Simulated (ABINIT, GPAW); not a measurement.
A GPAW input for a self-consistent single point of PbTiO₃ (P4mm, 5 atoms in the cell) (DFT PBE, plane waves, GPAW PAW datasets PBE (gpaw-data 1.0.1)):

```python
from ase import Atoms
from ase.units import GPa
from gpaw import GPAW, PW, FermiDirac

atoms = Atoms(['Ti', 'Pb', 'O', 'O', 'O'],
              cell=[[3.751675, 0.000000, 0.000000],
                    [0.000000, 3.751675, 0.000000],
                    [0.000000, 0.000000, 3.992167]],
              positions=[[1.875838, 1.875838, 2.147786],
                         [0.000000, 0.000000, 0.000000],
                         [1.875838, 1.875838, 0.447123],
                         [0.000000, 1.875838, 2.443206],
                         [1.875838, 0.000000, 2.443206]],
              pbc=True)

calc = GPAW(mode=PW(900),
            xc='PBE',
            kpts=(7, 7, 7),
            occupations=FermiDirac(0.05),
            nbands=-8,
            convergence={'density': 1e-05, 'energy': 1e-05, 'bands': -6},
            symmetry={'symmorphic': False, 'tolerance': 0.0005},
            maxiter=120)

atoms.calc = calc

energy = atoms.get_potential_energy()
print('Energy (eV):', round(energy, 6))
forces = atoms.get_forces()
print('Forces (eV/Ang):')
print(forces.round(5))
stress = atoms.get_stress()
print('Stress (GPa, Voigt):', (stress / GPa).round(4))
```

Problem. Give the ABINIT input for the same structure, mesh, smearing and functional.

Solution. This is the input that was run; spellings and numerical settings could be chosen otherwise.

```
# PbTiO3, JTH v2.0 PBE PAW
pp_dirpath "./"
pseudos "Ti.GGA_PBE-JTH.xml, Pb.GGA_PBE-JTH.xml, O.GGA_PBE-JTH.xml"
acell 3.7516750000 3.7516750000 3.9921670000 Angstrom
rprim
         1.0000000000    0.0000000000    0.0000000000
         0.0000000000    1.0000000000    0.0000000000
         0.0000000000    0.0000000000    1.0000000000
natom 5
ntypat 3
znucl 22 82 8
typat 1 2 3 3 3
xcart
         3.5448191293    3.5448191293    4.0587270233
         0.0000000000    0.0000000000    0.0000000000
         3.5448191293    3.5448191293    0.8449394547
         0.0000000000    3.5448191293    4.6169905915
         3.5448191293    0.0000000000    4.6169905915
ecut 30
pawecutdg 60
pawovlp -1
pawxcdev 0
occopt 3
tsmear 0.00183747
nband 29
kptopt 1
ngkpt 7 7 7
nshiftk 1
shiftk 0 0 0
nstep 50
tolvrs 1.0e-12
prtwf 0
prtden 0
enunit 1
```

Basis settings and potentials, where a program has them, do not carry over. This input uses DFT, PBE, plane waves, PAW (JTH v2.0 PBE PAW).

The starting cell has typed, rounded lattice constants, without a prior relaxation at this level. Its lattice was rescaled by a random factor within 2.5 % of one. For this run, on top of that: lattice scaled by 0.98.
